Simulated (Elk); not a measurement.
Worked example: self-consistent single point of KCd3 (Fm-3m, 4 atoms in the cell) in Elk.

Method of the run: PBEsol, all-electron FP-LAPW, Elk's shipped species files, default APW+lo basis (Elk).

```
KCd3
1.0
    0.00000     3.91074     3.91074
    3.91074     0.00000     3.91074
    3.91074     3.91074     0.00000
K Cd
1 3
Direct
  0.00000   0.00000   0.00000
  0.25000   0.25000   0.25000
  0.75000   0.75000   0.75000
  0.50000   0.50000   0.50000
```

Reference input (self-consistent single point, DFT, PBEsol, all-electron FP-LAPW, Elk's shipped species files, default APW+lo basis): xctype = 22; rgkmax = 7; stype = 0; swidth = 0.00367493 Ha; ngridk = 4 4 4. This run's input differs from it in these lines:

```diff
@@ -13,3 +13,3 @@
 swidth
-  0.00367493
+  7.34986e-05
```

Log, with long lists cut:

```
│ Self-consistent loop started │
│ Loop number : 1 │
 total energy                :     -17378.0005476
│ Loop number : 2 │
 total energy                :     -17378.2807002
RMS change in Kohn-Sham potential (target) :   0.1889991756     (  0.1000000000E-05)
Absolute change in total energy (target)   :   0.2801525752     (  0.1000000000E-03)
│ Loop number : 3 │
 total energy                :     -17378.3990192
RMS change in Kohn-Sham potential (target) :   0.1831015079     (  0.1000000000E-05)
Absolute change in total energy (target)   :   0.1883571217     (  0.1000000000E-03)
│ Loop number : 4 │
   [... lines left out ...]
Absolute change in total energy (target)   :   0.6821693241E-03 (  0.1000000000E-03)
│ Loop number : 13 │
 total energy                :     -17381.7386014
RMS change in Kohn-Sham potential (target) :   0.3525039918E-06 (  0.1000000000E-05)
Absolute change in total energy (target)   :   0.2615155245E-03 (  0.1000000000E-03)
│ Loop number : 14 │
 total energy                :     -17381.7385863
RMS change in Kohn-Sham potential (target) :   0.7361209192E-07 (  0.1000000000E-05)
Absolute change in total energy (target)   :   0.8052563498E-04 (  0.1000000000E-03)
Convergence targets achieved

│ Loop number : 15 │

Energies :
 Fermi                       :     0.121523301339
 total energy                :     -17381.7385751

Density of states at Fermi energy :    2815.541687
 (states/Hartree/unit cell)

Estimated indirect band gap :   0.4405539248E-02
 from k-point      5 to k-point      4
Estimated direct band gap   :   0.1523217962E-01
 at k-point      5

Charges :
 core                        :    100.0000000
 valence                     :    63.00000000
 interstitial                :    5.799571281
 muffin-tins (core leakage)
  species :    1 (K)
   atom    1                 :    17.61582320     (  0.1157890175E-06)
  species :    2 (Cd)
   atom    1                 :    46.53801163     (  0.2462880189E-03)
   atom    2                 :    46.53801163     (  0.2462880189E-03)
   atom    3                 :    46.50858226     (  0.2448853230E-03)
 total in muffin-tins        :    157.2004287
 total calculated charge     :    163.0033250
 total charge                :    163.0000000
 error                       :   0.3324966252E-02

│ Self-consistent loop stopped │
```

The run converged in 15 iterations. The count includes the last loop, which Elk runs after its targets are met. Against the reference run the total energy falls by 1.9 meV/atom.

The starting cell comes from a database of computed structures (which also holds hypothetical and non-ambient phases and stackings), without a prior relaxation at this level. Values depend on the basis (sphere radii, cutoffs, local orbitals), which need not be converged. The log's line on a gap gives a spacing of levels on this mesh, which the program prints for metals too. Its density of states at the Fermi energy is an artefact of so narrow a smearing on a coarse 4 × 4 × 4 mesh: the reference run gives 103.3 states/Hartree/unit cell in place of 2815.5. The energy difference between the runs also holds for this mesh only.
